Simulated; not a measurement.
The reference is C in the graphite type structure (space group P6_3/mmc, No. 194; a = 2.458 Å, c = 6.563 Å; layered, stacked along the Cartesian z axis). Axes: x lies along a and z along c of the hexagonal cell.

All numbers come from DFT with PBEsol-D3(BJ), PAW potentials and a 420 eV plane-wave cutoff, scalar-relativistic without spin-orbit coupling.

For the base:

```
Item                                Value
-----------------------------  ----------
Pressure                          0.0 GPa
Shortest interatomic distance  2.682 bohr
```

Now apply this change: biaxial strain +3.73 %, plane normal [001], relaxed out of plane (Cartesian); in-plane vectors clamped, the third vector and the atoms free.

Q: Predict the new pressure.

A: The pressure (mean of the normal stresses, compression positive) goes from zero to -27.5 GPa; the shortest interatomic distance, an in-plane bond, simply scales with the clamped strain, to 2.782 bohr.

Both cells have no gap and were solved on a Γ-centred 15 × 15 × 5 k-mesh. Stability against distortions was not tested.
